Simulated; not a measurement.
**Worked sum: formation energy of HfO2 (P4₂/nmc) from the elements**

We look at the formation energy of HfO2 (P4₂/nmc) from the elements. Reaction: Hf (hcp) + O2 (gas) → HfO2 (P4₂/nmc). A negative value means that the right-hand side lies lower. The value is per atom of the solid.

HfO2 (P4₂/nmc), 6 atoms in the cell. Conventional cell: a = 3.605 Å, b = 3.605 Å, c = 5.265 Å, α = 90.00°, β = 90.00°, γ = 90.00°.

The program with PAW potentials; structures come from PBE relaxations, nuclei static, no net charge. The program runs with its PAW set soft_1. Other levels take these structures. The lattices are those relaxed with PBE, so at other levels the solids can be strained. A dispersion term (D3(BJ), or D4 for r2SCAN) was computed beside these levels and is taken off wherever the name lacks it. Space groups of crystals are read within 0.01 Å. The runs are scalar-relativistic, without spin-orbit coupling.

Total energies of the cells in eV, at zero smearing width. They compare only within one column; the weights balance every element.

| cell | atoms | weight | r2SCAN |
|---|---|---|---|
| HfO2 (P4₂/nmc) | 6 | +1 | -33753.99842 |
| Hf (hcp) | 2 | −1 | -31467.58082 |
| O2 (gas) | 2 | −2 | -1131.97288 |

r2SCAN: (-33753.99842) − (-31467.58082) − 2 × (-1131.97288) = -22.472 eV; dividing by 6 atoms gives -3.75 eV/atom.

What follows from the r2SCAN value: A formula unit of HfO2 has 3 atoms, so it forms with -3.7453 × 3 = -11.236 eV, or -1084.1 kJ/mol at 96.485 kJ/mol per eV.
